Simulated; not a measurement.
Consider a 54-atom cell of (Si,Sn) built on diamond sites and then pre-relaxed, first with a learned potential, which left the network strongly distorted, site fractions Si 0.370, Sn 0.630, short-range order +0.01 among the nearest mixed sites of the first mixed sublattice (0 is random, a negative value favours unlike neighbours), space group P1 at the end, its cell sheared by up to 7° against the end member's. Its start:

```yaml
crystal:
  lattice:
    - [-0.57904, 9.28313, 8.43499]
    - [9.54569, -0.62955, 8.50293]
    - [8.95516, 8.81078, -0.07346]
  atoms:
    - { symbol: Sn, position: [0.02565, 0.05166, 0.96015] }
    - { symbol: Si, position: [0.05418, 0.95960, 0.34915] }
    - { symbol: Sn, position: [0.01251, 0.94809, 0.68075] }
    - { symbol: Sn, position: [0.86945, 0.28959, 0.05434] }
    - { symbol: Sn, position: [0.00312, 0.25812, 0.37790] }
    - { symbol: Sn, position: [0.99392, 0.38302, 0.61390] }
    - { symbol: Sn, position: [0.99733, 0.62297, 0.03487] }
    - { symbol: Si, position: [0.98492, 0.70777, 0.33183] }
    - { symbol: Si, position: [0.01427, 0.65622, 0.67477] }
    - { symbol: Si, position: [0.36470, 0.00950, 0.99758] }
    - { symbol: Si, position: [0.36084, 0.00145, 0.34158] }
    - { symbol: Sn, position: [0.37265, 0.98341, 0.66004] }
    - { symbol: Si, position: [0.35119, 0.33902, 0.99262] }
    - { symbol: Sn, position: [0.28722, 0.27993, 0.41080] }
    - { symbol: Si, position: [0.29812, 0.34545, 0.72081] }
    - { symbol: Si, position: [0.31297, 0.70195, 0.99010] }
    - { symbol: Si, position: [0.29910, 0.68456, 0.34716] }
    - { symbol: Si, position: [0.31832, 0.66116, 0.69474] }
    - { symbol: Sn, position: [0.70857, 0.95684, 0.97604] }
    - { symbol: Sn, position: [0.70499, 0.00261, 0.30027] }
    - { symbol: Sn, position: [0.72571, 0.00520, 0.69773] }
    - { symbol: Sn, position: [0.64869, 0.29820, 0.95816] }
    - { symbol: Sn, position: [0.57028, 0.26629, 0.43339] }
    - { symbol: Sn, position: [0.62651, 0.41139, 0.58138] }
    - { symbol: Sn, position: [0.65211, 0.63144, 0.03435] }
    - { symbol: Sn, position: [0.66179, 0.65389, 0.36042] }
    - { symbol: Sn, position: [0.65624, 0.67604, 0.66553] }
    - { symbol: Sn, position: [0.12773, 0.09567, 0.09473] }
    - { symbol: Si, position: [0.14081, 0.03337, 0.42356] }
    - { symbol: Sn, position: [0.11982, 0.11330, 0.68305] }
    - { symbol: Sn, position: [0.10239, 0.34898, 0.06886] }
    - { symbol: Sn, position: [0.06762, 0.48573, 0.31365] }
    - { symbol: Sn, position: [0.05303, 0.41287, 0.79633] }
    - { symbol: Sn, position: [0.07425, 0.79007, 0.06769] }
    - { symbol: Si, position: [0.08179, 0.74218, 0.43588] }
    - { symbol: Si, position: [0.09826, 0.71153, 0.77074] }
    - { symbol: Sn, position: [0.45372, 0.09944, 0.07939] }
    - { symbol: Si, position: [0.46322, 0.07457, 0.40300] }
    - { symbol: Sn, position: [0.44168, 0.11823, 0.74151] }
    - { symbol: Sn, position: [0.33076, 0.46389, 0.12281] }
    - { symbol: Sn, position: [0.34661, 0.44614, 0.46820] }
    - { symbol: Si, position: [0.39476, 0.44388, 0.76040] }
    - { symbol: Sn, position: [0.40704, 0.77054, 0.08724] }
    - { symbol: Sn, position: [0.40263, 0.75930, 0.43285] }
    - { symbol: Si, position: [0.40905, 0.74283, 0.76171] }
    - { symbol: Si, position: [0.78594, 0.07958, 0.03960] }
    - { symbol: Sn, position: [0.82355, 0.08861, 0.39369] }
    - { symbol: Sn, position: [0.82770, 0.20826, 0.66423] }
    - { symbol: Sn, position: [0.57387, 0.39658, 0.15877] }
    - { symbol: Sn, position: [0.80807, 0.38356, 0.26241] }
    - { symbol: Si, position: [0.74112, 0.44016, 0.70623] }
    - { symbol: Si, position: [0.75829, 0.71007, 0.10677] }
    - { symbol: Si, position: [0.76517, 0.76171, 0.40768] }
    - { symbol: Sn, position: [0.77578, 0.74360, 0.75865] }
```

All values below come from PBE (plane waves to 420 eV, PAW). Spin–orbit coupling is left out. Its k-point mesh 2×2×2 shifted by 0.5, 0.5, 0.5, Fermi–Dirac width 0.01 eV.

Task: Predict the volume, bond lengths and gap of the distorted network that this start relaxes to, which need not be those of the alloy in the diamond structure.

Result: 
| Item | Value |
|---|---|
| volume per atom | 28.13 Å³ |
| Sn–Sn bonds (within 1.22 times the sum of covalent radii) | 3.060 Å on average, from 2.835 to 3.382 (54) |
| Si–Sn bonds (within 1.22 times the sum of covalent radii) | 2.666 Å on average, from 2.589 to 3.037 (51) |
| Si–Si bonds (within 1.22 times the sum of covalent radii) | 2.395 Å on average, from 2.364 to 2.430 (15) |
| check of the structure type | not passed: over a tenth of the atoms count other neighbours than the ideal type within 1.2 times their shortest bond (scaled by covalent radii), so no mixing enthalpy is given |
| PBE gap over the mesh and listed points off it | closed or nearly so |
